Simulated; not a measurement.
All values below come from PBE (plane waves to 420 eV, PAW).

Host crystal: rock-salt TiN, a metal or without a clear band gap (PBE).

Plane-averaged electrostatic potential energy along the normal, in eV from the Fermi level, for Sc on the 1x1 (111) surface of rock-salt TiN (cut with top plane N), one in a 2x2 cell, started at the site 'bridge N (span 1.7 Å)':

(z (Å), V (eV)): (5.59, 6.77); (5.89, 6.77); (6.18, 6.77); (6.48, 6.77); (6.77, 6.77); (7.07, 6.77); (7.36, 6.76); (7.66, 6.75); (7.95, 6.71); (8.24, 6.62); (8.54, 6.36); (8.83, 5.63); (9.13, 3.55); (9.42, -2.35); (9.72, -9.36); (10.01, -13.80); (10.31, -13.65); (10.60, -12.32); (10.89, -10.52); (11.19, -6.63); (11.48, -3.32); (11.78, -5.66); (12.07, -8.84); (12.37, -9.42); (12.66, -9.83); (12.96, -11.85); (13.25, -13.13); (13.54, -11.75); (13.84, -8.84); (14.13, -8.38); (14.43, -9.50); (14.72, -8.25); (15.02, -6.93); (15.31, -9.40); (15.61, -12.24); (15.90, -12.66); (16.19, -11.41); (16.49, -10.67); (16.78, -9.17); (17.08, -5.71); (17.37, -1.36); (17.67, -0.25); (17.96, -0.97); (18.26, -0.87); (18.55, -0.04); (18.84, 0.66); (19.14, 1.03); (19.43, 1.19); (19.73, 1.29); (20.02, 1.35); (20.32, 1.40); (20.61, 1.44); (20.91, 1.46); (21.20, 1.48); (21.49, 1.50); (21.79, 1.51); (22.08, 1.52); (22.38, 1.52)

Set-up: 29 atoms, 6.9 Å thick at the start under the adsorbate (thin: gaps and levels are the slab's own); mesh 5x5x1; 0.1 eV smearing; dipole correction on; 12 atoms held, the rest relaxed; start symmetry kept, larger cells not searched; no spin, no spin-orbit, no U, no dispersion correction. At the end it is bonded to 3 N + 3 Ti. In PBE it is, or lies within 0.03 eV of, the lowest of the starts that converged.

The surface cell has an area of 31.24 Å². What dipole along the normal does the step between the two vacuum levels imply?

the top vacuum level lies 5.23 eV below the bottom one; p = −ε₀ A ΔV (ε₀ = 0.005526 e/(V·Å)) gives 0.90 e·Å a cell.
